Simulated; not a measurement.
Consider the following.

```
CELL_PARAMETERS angstrom
      4.55579     0.00000     0.00000
      0.00000     4.55579     0.00000
      0.00000     0.00000    21.44286
ATOMIC_POSITIONS crystal
  Te 0.25000 0.75000 0.35152
  Pb 0.75000 0.25000 0.35649
  Te 0.75000 0.25000 0.50000
  Pb 0.25000 0.75000 0.50000
  Te 0.25000 0.75000 0.64848
  Pb 0.75000 0.25000 0.64351
```

No spin polarisation.

Method: PBEsol, no SOC. k-mesh 7×7×1 (Γ-centred); smearing 0.05 eV (Fermi–Dirac). The cell is a slab with vacuum along z.

Q: Predict the band gap, gap character and layer's space group.

A: The band gap comes out as 0.78 eV, the gap character is direct at X and the layer's space group (with vacuum) is P4/mmm (No. 123).

With Pb and Te present, leaving out spin-orbit coupling can change the band edges. No phonon test of stability was made. The cell was made from PbTe in the rock salt structure (space group Fm-3m, No. 225) by this change: a free-standing slab of 3 layers (6 atoms, 2 a layer) is cut normal to the z axis, with 15 Å of vacuum and the in-plane cell held at bulk.
